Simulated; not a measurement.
A structure of Y-slab on GaSe (a run towards one local minimum of the spacing) (facing atoms over hollows or bridges; layers strained to one cell) off equilibrium:

```xyz
8
Lattice="3.7709 0.0000 0.0000 -1.8855 3.2657 0.0000 0.0000 0.0000 34.1300" Properties=species:S:1:pos:R:3 pbc="T T T"
Se     1.8855     1.0886     9.0000
Ga     0.0000     2.1771    10.1700
Ga     0.0000     2.1771    12.6300
Se     1.8855     1.0886    13.8000
Y      0.0000     2.1771    16.7000
Y      0.0000     0.0000    19.5100
Y      0.0000     2.1771    22.3200
Y      0.0000     0.0000    25.1300
```

All values below come from PBE+D3(BJ) (plane waves to 420 eV, PAW). No spin–orbit coupling. Its k-point mesh 15×15×1, Fermi–Dirac width 0.05 eV. A dipole correction is on.

**Question.** What forces act on the atoms (eV/Å, in the order given)?

**Answer.** 
| atom | Fx | Fy | Fz |
|---|---|---|---|
| Se1 | 0.000 | 0.000 | -0.101 |
| Ga2 | 0.000 | 0.000 | 0.105 |
| Ga3 | 0.000 | 0.000 | -0.512 |
| Se4 | 0.000 | 0.000 | 1.082 |
| Y5 | 0.000 | 0.000 | -0.240 |
| Y6 | 0.000 | 0.000 | -0.285 |
| Y7 | 0.000 | 0.000 | 0.210 |
| Y8 | 0.000 | 0.000 | -0.258 |
